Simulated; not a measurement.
## AlAs: response to strain

The reference is AlAs in the zinc blende structure (space group F-43m, No. 216; a = 5.7281 Å). Axes: x, y, z lie along the cube axes.

Strains are applied to the cell and any free atomic positions relax; under biaxial strain the out-of-plane vector relaxes too.

Levels (PAW, earlier PAW set): PBE (420 eV, no SOC); PBEsol (420 eV, spin-orbit coupling left out).

The base cell above is that of PBE; each level relaxes its own structures.

| case | shift of the gap caused by the change, PBE | shift of the gap caused by the change, PBEsol |
|---|---|---|
| biaxial strain +3.74 %, plane normal [001], relaxed out of plane | -0.35 eV | -0.38 eV |
| biaxial strain +3.56 %, plane normal [111], relaxed out of plane | -0.41 eV | -0.23 eV |
| isotropic strain −1.79 % | -0.09 eV | … |
| tensor shear ε_yz = −0.72 % | -0.07 eV | -0.07 eV |
| tensor shear ε_xy = −1.81 % | -0.22 eV | … |

**Question.** What belongs in the blanks?

**Answer.** 
- isotropic strain −1.79 %, shift of the gap caused by the change, PBEsol: -0.10 eV
- tensor shear ε_xy = −1.81 %, shift of the gap caused by the change, PBEsol: -0.23 eV

The two levels differ by at most about 0.18 eV. They disagree on the order of biaxial strain +3.56 %, plane normal [111], relaxed out of plane and biaxial strain +3.74 %, plane normal [001], relaxed out of plane.

Whether these cells are dynamically stable was not tested.
